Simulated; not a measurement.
Consider a 32-atom cell of (Al,Ga)N started in the zinc blende structure, site fractions Al 0.500, Ga 0.500, short-range order -0.04 in the first shell of the mixed sites (0 is random, a negative value favours unlike neighbours), space group P1 at the end. Its start:

```
CELL_PARAMETERS angstrom
     -4.47407     4.47412     4.47414
      4.47404    -4.47409     4.47408
      4.47406     4.47408    -4.47411
ATOMIC_POSITIONS crystal
  Ga 0.00142 0.25158 0.74867
  Al 0.99997 0.49891 0.50012
  Al 0.99882 0.75016 0.24785
  Ga 0.24983 0.99862 0.74871
  Al 0.00001 0.99801 0.00150
  Al 0.24964 0.25070 0.50067
  Ga 0.24713 0.49740 0.24728
  Ga 0.50001 0.74854 0.75297
  Al 0.24794 0.74988 0.99981
  Ga 0.49853 0.00137 0.49849
  Ga 0.49994 0.24980 0.25132
  Al 0.75108 0.50318 0.75213
  Al 0.50126 0.50231 0.99999
  Ga 0.75164 0.74870 0.49763
  Al 0.75138 0.99993 0.25089
  Ga 0.75131 0.25027 0.00154
  N  0.25648 0.50655 0.99989
  N  0.24388 0.74356 0.75025
  N  0.24226 0.99950 0.49290
  N  0.49973 0.25659 0.00032
  N  0.24407 0.24380 0.25040
  N  0.49969 0.49277 0.74902
  N  0.50036 0.75005 0.50087
  N  0.75603 0.99999 0.00618
  N  0.50034 0.99331 0.24252
  N  0.75058 0.25694 0.75033
  N  0.75598 0.49949 0.50649
  N  0.00030 0.74954 0.00030
  N  0.75056 0.75027 0.24356
  N  0.99983 0.00079 0.75710
  N  0.99987 0.24969 0.49326
  N  0.00012 0.50782 0.25705
```

The mixing enthalpy is taken against the end members in the zinc blende type (which need not be the stable form of AlN and GaN), relaxed in the same cell and mesh.

Computed with PBE (plane waves to 420 eV, PAW). Scalar-relativistic, without spin–orbit coupling; PBE gaps are too small against experiment. Its k-point mesh 3×3×3, Fermi–Dirac width 0.01 eV.

```
end member  weight  volume per atom (Å³)  PBE gap (eV)
----------  ------  --------------------  ------------
AlN          0.500                 10.67          3.31
GaN          0.500                 11.77          1.54
```

Task: Predict the alloy's volume, bond lengths, mixing enthalpy and gap.

Result: 
```
Quantity                                                                                                Value
----------------------------------------------------------  -------------------------------------------------
volume per atom                                                                                      11.20 Å³
Ga–N bonds                                                       1.967 Å on average, from 1.954 to 1.982 (32)
Al–N bonds                                                       1.909 Å on average, from 1.896 to 1.924 (32)
mixing enthalpy per site of the mixed sublattice                                                        5 meV
departure of the mean lattice parameter from Vegard's line  under 0.15 %, inside the noise of the relaxations
PBE gap over the mesh and listed points off it                                                        2.61 eV
```
